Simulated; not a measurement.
Consider this model of liquid or glassy (it is in mid-quench) Li$_{87}$P$_{30}$O$_{105}$N$_{9}$. The frame is taken from the quench, at a set temperature of 1450 K (mean kinetic temperature of the ramp that ends there 1608 K), run with the CHGNet potential and a short-range wall. O and N atoms were pushed apart under 1.9 Å during the dynamics, to hinder bonds among them. The volume is set by the preparation, not predicted. It is a model cell: composition and starting density were chosen by hand, and all elements were melted together. The stretch lasted under a few ps.

```yaml
crystal:
  lattice:
    - [13.41813, 0.00000, 0.00000]
    - [0.00000, 13.41813, 0.00000]
    - [0.00000, 0.00000, 13.41813]
  atoms:
    - { symbol: Li, position: [0.21495, 0.38694, 0.75704] }
    - { symbol: Li, position: [0.40499, 0.42036, 0.66174] }
    - { symbol: Li, position: [0.26681, 0.76523, 0.95757] }
    - { symbol: Li, position: [0.59099, 0.83013, 0.52004] }
    - { symbol: Li, position: [0.69953, 0.11101, 0.23515] }
    - { symbol: Li, position: [0.76639, 0.75598, 0.46653] }
    - { symbol: Li, position: [0.23493, 0.37128, 0.25272] }
    - { symbol: Li, position: [0.43034, 0.48303, 0.18811] }
    - { symbol: Li, position: [0.99598, 0.74005, 0.58563] }
    - { symbol: Li, position: [0.76537, 0.66062, 0.69142] }
    - { symbol: Li, position: [0.27194, 0.95124, 0.04661] }
    - { symbol: Li, position: [0.57088, 0.18271, 0.05036] }
    - { symbol: Li, position: [0.02196, 0.03764, 0.91085] }
    - { symbol: Li, position: [0.79116, 0.91203, 0.39137] }
    - { symbol: Li, position: [0.87896, 0.49958, 0.27929] }
    - { symbol: Li, position: [0.18052, 0.43214, 0.40804] }
    - { symbol: Li, position: [0.48479, 0.05902, 0.24607] }
    - { symbol: Li, position: [0.17927, 0.30076, 0.96940] }
    - { symbol: Li, position: [0.11128, 0.64300, 0.97118] }
    - { symbol: Li, position: [0.46763, 0.21107, 0.36323] }
    - { symbol: Li, position: [0.19543, 0.98353, 0.41031] }
    - { symbol: Li, position: [0.69322, 0.26707, 0.48675] }
    - { symbol: Li, position: [0.29186, 0.20983, 0.72484] }
    - { symbol: Li, position: [0.20026, 0.49455, 0.85504] }
    - { symbol: Li, position: [0.83967, 0.67560, 0.30415] }
    - { symbol: Li, position: [0.05312, 0.41794, 0.74306] }
    - { symbol: Li, position: [0.41779, 0.10599, 0.65121] }
    - { symbol: Li, position: [0.86218, 0.85021, 0.21871] }
    - { symbol: Li, position: [0.01560, 0.10938, 0.39346] }
    - { symbol: Li, position: [0.30530, 0.15521, 0.50218] }
    - { symbol: Li, position: [0.68061, 0.28677, 0.69639] }
    - { symbol: Li, position: [0.43931, 0.90265, 0.75488] }
    - { symbol: Li, position: [0.45983, 0.72803, 0.10832] }
    - { symbol: Li, position: [0.03706, 0.80736, 0.85015] }
    - { symbol: Li, position: [0.16935, 0.05443, 0.84740] }
    - { symbol: Li, position: [0.54277, 0.47750, 0.83324] }
    - { symbol: Li, position: [0.38719, 0.25028, 0.04898] }
    - { symbol: Li, position: [0.15166, 0.64752, 0.45760] }
    - { symbol: Li, position: [0.71017, 0.37614, 0.33770] }
    - { symbol: Li, position: [0.53985, 0.72841, 0.92753] }
    - { symbol: Li, position: [0.58179, 0.79551, 0.78914] }
    - { symbol: Li, position: [0.27208, 0.11009, 0.14408] }
    - { symbol: Li, position: [0.13046, 0.16279, 0.04148] }
    - { symbol: Li, position: [0.92307, 0.21215, 0.02089] }
    - { symbol: Li, position: [0.98067, 0.41686, 0.93787] }
    - { symbol: Li, position: [0.96813, 0.38567, 0.38094] }
    - { symbol: Li, position: [0.70354, 0.71234, 0.17171] }
    - { symbol: Li, position: [0.83631, 0.53350, 0.96727] }
    - { symbol: Li, position: [0.95120, 0.87932, 0.47558] }
    - { symbol: Li, position: [0.67112, 0.87591, 0.90173] }
    - { symbol: Li, position: [0.69280, 0.53190, 0.54006] }
    - { symbol: Li, position: [0.61602, 0.82815, 0.31022] }
    - { symbol: Li, position: [0.41200, 0.70807, 0.52439] }
    - { symbol: Li, position: [0.90404, 0.26132, 0.76579] }
    - { symbol: Li, position: [0.16722, 0.98064, 0.23042] }
    - { symbol: Li, position: [0.95473, 0.00298, 0.29608] }
    - { symbol: Li, position: [0.76443, 0.30973, 0.92813] }
    - { symbol: Li, position: [0.72625, 0.47068, 0.79200] }
    - { symbol: Li, position: [0.38786, 0.65585, 0.78062] }
    - { symbol: Li, position: [0.58892, 0.96136, 0.70899] }
    - { symbol: Li, position: [0.23626, 0.44119, 0.58052] }
    - { symbol: Li, position: [0.75918, 0.07926, 0.64190] }
    - { symbol: Li, position: [0.53746, 0.48202, 0.52313] }
    - { symbol: Li, position: [0.14272, 0.86212, 0.53886] }
    - { symbol: Li, position: [0.23294, 0.60504, 0.62911] }
    - { symbol: Li, position: [0.51995, 0.99770, 0.07848] }
    - { symbol: Li, position: [0.27921, 0.58283, 0.28621] }
    - { symbol: Li, position: [0.91712, 0.65796, 0.06964] }
    - { symbol: Li, position: [0.38166, 0.95023, 0.52140] }
    - { symbol: Li, position: [0.35166, 0.54864, 0.42568] }
    - { symbol: Li, position: [0.12003, 0.63531, 0.71929] }
    - { symbol: Li, position: [0.52701, 0.28508, 0.81426] }
    - { symbol: Li, position: [0.56003, 0.04525, 0.92210] }
    - { symbol: Li, position: [0.03335, 0.01693, 0.51487] }
    - { symbol: Li, position: [0.82047, 0.72875, 0.89879] }
    - { symbol: Li, position: [0.12996, 0.17656, 0.64543] }
    - { symbol: Li, position: [0.21563, 0.74117, 0.14935] }
    - { symbol: Li, position: [0.41486, 0.86654, 0.92727] }
    - { symbol: Li, position: [0.69086, 0.54157, 0.17567] }
    - { symbol: Li, position: [0.75862, 0.09758, 0.05724] }
    - { symbol: Li, position: [0.10162, 0.82617, 0.37282] }
    - { symbol: Li, position: [0.57825, 0.40783, 0.01613] }
    - { symbol: Li, position: [0.96117, 0.69979, 0.41602] }
    - { symbol: Li, position: [0.08885, 0.50842, 0.54559] }
    - { symbol: Li, position: [0.82630, 0.06880, 0.85798] }
    - { symbol: Li, position: [0.94598, 0.18025, 0.57250] }
    - { symbol: Li, position: [0.43465, 0.41780, 0.39796] }
    - { symbol: P, position: [0.66760, 0.60154, 0.99598] }
    - { symbol: P, position: [0.69663, 0.91207, 0.11019] }
    - { symbol: P, position: [0.89664, 0.94193, 0.05853] }
    - { symbol: P, position: [0.77704, 0.86562, 0.67530] }
    - { symbol: P, position: [0.54589, 0.58427, 0.69241] }
    - { symbol: P, position: [0.26594, 0.99687, 0.65061] }
    - { symbol: P, position: [0.33910, 0.61527, 0.99940] }
    - { symbol: P, position: [0.03234, 0.66436, 0.20055] }
    - { symbol: P, position: [0.48518, 0.26714, 0.58702] }
    - { symbol: P, position: [0.97123, 0.62979, 0.83277] }
    - { symbol: P, position: [0.24584, 0.78746, 0.72281] }
    - { symbol: P, position: [0.36981, 0.10394, 0.92516] }
    - { symbol: P, position: [0.55995, 0.28689, 0.20258] }
    - { symbol: P, position: [0.85260, 0.39882, 0.65323] }
    - { symbol: P, position: [0.96126, 0.25486, 0.21815] }
    - { symbol: P, position: [0.16268, 0.27445, 0.50000] }
    - { symbol: P, position: [0.77748, 0.32252, 0.14736] }
    - { symbol: P, position: [0.60538, 0.01916, 0.45310] }
    - { symbol: P, position: [0.38684, 0.41070, 0.93013] }
    - { symbol: P, position: [0.89026, 0.54112, 0.49495] }
    - { symbol: P, position: [0.79017, 0.11313, 0.43694] }
    - { symbol: P, position: [0.05328, 0.24510, 0.84026] }
    - { symbol: P, position: [0.32733, 0.77861, 0.37280] }
    - { symbol: P, position: [0.06710, 0.44305, 0.14974] }
    - { symbol: P, position: [0.24804, 0.17319, 0.32871] }
    - { symbol: P, position: [0.68139, 0.16480, 0.83534] }
    - { symbol: P, position: [0.39107, 0.88980, 0.18488] }
    - { symbol: P, position: [0.59606, 0.64405, 0.34092] }
    - { symbol: P, position: [0.98244, 0.95935, 0.68828] }
    - { symbol: P, position: [0.11150, 0.90521, 0.03562] }
    - { symbol: O, position: [0.89363, 0.04812, 0.99452] }
    - { symbol: O, position: [0.58704, 0.58878, 0.07070] }
    - { symbol: O, position: [0.37464, 0.62439, 0.11292] }
    - { symbol: O, position: [0.85669, 0.40713, 0.77423] }
    - { symbol: O, position: [0.23132, 0.73387, 0.62336] }
    - { symbol: O, position: [0.73793, 0.40254, 0.62175] }
    - { symbol: O, position: [0.97715, 0.69703, 0.93022] }
    - { symbol: O, position: [0.19112, 0.76336, 0.81563] }
    - { symbol: O, position: [0.03181, 0.21568, 0.73172] }
    - { symbol: O, position: [0.10462, 0.39246, 0.06023] }
    - { symbol: O, position: [0.48780, 0.19638, 0.19111] }
    - { symbol: O, position: [0.53200, 0.90041, 0.83942] }
    - { symbol: O, position: [0.14475, 0.95672, 0.94245] }
    - { symbol: O, position: [0.22667, 0.00746, 0.53099] }
    - { symbol: O, position: [0.53925, 0.47626, 0.67668] }
    - { symbol: O, position: [0.02895, 0.21381, 0.14483] }
    - { symbol: O, position: [0.36435, 0.78108, 0.73838] }
    - { symbol: O, position: [0.15237, 0.65092, 0.21155] }
    - { symbol: O, position: [0.76431, 0.61444, 0.06221] }
    - { symbol: O, position: [0.85576, 0.78711, 0.37397] }
    - { symbol: O, position: [0.71056, 0.85337, 0.20837] }
    - { symbol: O, position: [0.43628, 0.18334, 0.53235] }
    - { symbol: O, position: [0.64676, 0.92015, 0.40781] }
    - { symbol: O, position: [0.02174, 0.93985, 0.78392] }
    - { symbol: O, position: [0.58900, 0.07982, 0.36726] }
    - { symbol: O, position: [0.67306, 0.68532, 0.91782] }
    - { symbol: O, position: [0.92311, 0.33224, 0.59467] }
    - { symbol: O, position: [0.44802, 0.28065, 0.69472] }
    - { symbol: O, position: [0.85698, 0.60191, 0.82363] }
    - { symbol: O, position: [0.58491, 0.30955, 0.31558] }
    - { symbol: O, position: [0.37312, 0.96562, 0.66190] }
    - { symbol: O, position: [0.60304, 0.25932, 0.59523] }
    - { symbol: O, position: [0.61309, 0.86487, 0.04609] }
    - { symbol: O, position: [0.11354, 0.37876, 0.52305] }
    - { symbol: O, position: [0.16250, 0.48408, 0.70060] }
    - { symbol: O, position: [0.78871, 0.22244, 0.42198] }
    - { symbol: O, position: [0.31061, 0.96939, 0.18225] }
    - { symbol: O, position: [0.94127, 0.96712, 0.16697] }
    - { symbol: O, position: [0.68099, 0.08427, 0.51341] }
    - { symbol: O, position: [0.01853, 0.54968, 0.12485] }
    - { symbol: O, position: [0.01079, 0.06310, 0.65191] }
    - { symbol: O, position: [0.66470, 0.50560, 0.92597] }
    - { symbol: O, position: [0.80691, 0.35113, 0.04009] }
    - { symbol: O, position: [0.78050, 0.15564, 0.76418] }
    - { symbol: O, position: [0.52126, 0.99532, 0.52445] }
    - { symbol: O, position: [0.84542, 0.47064, 0.41539] }
    - { symbol: O, position: [0.40054, 0.52029, 0.95834] }
    - { symbol: O, position: [0.47440, 0.11449, 0.99802] }
    - { symbol: O, position: [0.51093, 0.66641, 0.26566] }
    - { symbol: O, position: [0.40148, 0.81296, 0.44640] }
    - { symbol: O, position: [0.15054, 0.80076, 0.03780] }
    - { symbol: O, position: [0.40279, 0.86515, 0.06696] }
    - { symbol: O, position: [0.30393, 0.16900, 0.00084] }
    - { symbol: O, position: [0.97543, 0.74811, 0.15974] }
    - { symbol: O, position: [0.78026, 0.83271, 0.79090] }
    - { symbol: O, position: [0.62479, 0.64094, 0.61981] }
    - { symbol: O, position: [0.15305, 0.97508, 0.11846] }
    - { symbol: O, position: [0.39917, 0.16509, 0.82763] }
    - { symbol: O, position: [0.82390, 0.79242, 0.61592] }
    - { symbol: O, position: [0.43154, 0.59990, 0.65441] }
    - { symbol: O, position: [0.67168, 0.28406, 0.84062] }
    - { symbol: O, position: [0.96347, 0.22907, 0.32874] }
    - { symbol: O, position: [0.21168, 0.54024, 0.49163] }
    - { symbol: O, position: [0.81316, 0.05038, 0.34423] }
    - { symbol: O, position: [0.98707, 0.60402, 0.28504] }
    - { symbol: O, position: [0.00828, 0.71253, 0.76054] }
    - { symbol: O, position: [0.65741, 0.02329, 0.13684] }
    - { symbol: O, position: [0.25027, 0.85810, 0.36768] }
    - { symbol: O, position: [0.00198, 0.88524, 0.60634] }
    - { symbol: O, position: [0.33770, 0.00035, 0.92873] }
    - { symbol: O, position: [0.60362, 0.72295, 0.41736] }
    - { symbol: O, position: [0.13317, 0.33937, 0.85215] }
    - { symbol: O, position: [0.06511, 0.20159, 0.50327] }
    - { symbol: O, position: [0.16286, 0.10257, 0.35363] }
    - { symbol: O, position: [0.88809, 0.08598, 0.49064] }
    - { symbol: O, position: [0.96012, 0.27742, 0.90385] }
    - { symbol: O, position: [0.70739, 0.61865, 0.29965] }
    - { symbol: O, position: [0.57200, 0.53526, 0.38488] }
    - { symbol: O, position: [0.05162, 0.76179, 0.48827] }
    - { symbol: O, position: [0.52514, 0.37050, 0.13484] }
    - { symbol: O, position: [0.48744, 0.35649, 0.92076] }
    - { symbol: O, position: [0.13803, 0.45600, 0.25012] }
    - { symbol: O, position: [0.98654, 0.54900, 0.45620] }
    - { symbol: O, position: [0.60702, 0.10540, 0.77165] }
    - { symbol: O, position: [0.82108, 0.63791, 0.50792] }
    - { symbol: O, position: [0.35743, 0.13149, 0.34240] }
    - { symbol: O, position: [0.84359, 0.96629, 0.68948] }
    - { symbol: O, position: [0.23367, 0.58632, 0.96465] }
    - { symbol: O, position: [0.23336, 0.21978, 0.22513] }
    - { symbol: O, position: [0.47244, 0.35905, 0.52372] }
    - { symbol: O, position: [0.85508, 0.22027, 0.16852] }
    - { symbol: O, position: [0.20976, 0.89802, 0.68888] }
    - { symbol: O, position: [0.35778, 0.79660, 0.25461] }
    - { symbol: O, position: [0.38668, 0.70483, 0.94769] }
    - { symbol: O, position: [0.67991, 0.91102, 0.64382] }
    - { symbol: O, position: [0.89476, 0.50509, 0.61384] }
    - { symbol: O, position: [0.04432, 0.95453, 0.39545] }
    - { symbol: O, position: [0.97845, 0.37642, 0.19129] }
    - { symbol: O, position: [0.49624, 0.91839, 0.21094] }
    - { symbol: O, position: [0.34356, 0.41946, 0.82613] }
    - { symbol: O, position: [0.98574, 0.87715, 0.01754] }
    - { symbol: O, position: [0.32045, 0.36753, 0.00479] }
    - { symbol: O, position: [0.55661, 0.64103, 0.79514] }
    - { symbol: O, position: [0.30466, 0.67544, 0.39411] }
    - { symbol: O, position: [0.35301, 0.45652, 0.31433] }
    - { symbol: N, position: [0.78903, 0.89194, 0.04534] }
    - { symbol: N, position: [0.22468, 0.08650, 0.70488] }
    - { symbol: N, position: [0.78768, 0.41245, 0.21894] }
    - { symbol: N, position: [0.21181, 0.27684, 0.39062] }
    - { symbol: N, position: [0.67795, 0.25295, 0.14124] }
    - { symbol: N, position: [0.02954, 0.53087, 0.86664] }
    - { symbol: N, position: [0.23323, 0.27145, 0.59732] }
    - { symbol: N, position: [0.69150, 0.12727, 0.94566] }
    - { symbol: N, position: [0.08914, 0.14550, 0.91462] }
```

Method: PBE, scalar-relativistic without spin-orbit coupling (plane waves to 420 eV, PAW). Sampling: the zone centre alone; Fermi-Dirac width 0.1 eV; no spin polarisation.

### Question
What static pressure (without the ions' kinetic part) does the frame have on this sampling and cutoff?

### Answer
5.40 GPa

### Question
Which atoms bear the largest forces, and how large is the r.m.s. force component?

### Answer
P95 (9.18 eV/Å along [0.57, -0.74, 0.35]), P91 (9.17 eV/Å along [0.08, 0.47, 0.88]), P107 (9.06 eV/Å along [-0.97, 0.04, 0.25]), O200 (9.01 eV/Å along [0.97, 0.23, -0.08]), P92 (8.18 eV/Å along [-0.24, 0.91, -0.34]), P99 (8.05 eV/Å along [0.41, 0.90, 0.16]), O142 (7.46 eV/Å along [-0.30, 0.58, -0.76]), P109 (7.40 eV/Å along [0.50, -0.56, 0.66]). The r.m.s. component is 1.74 eV/Å.
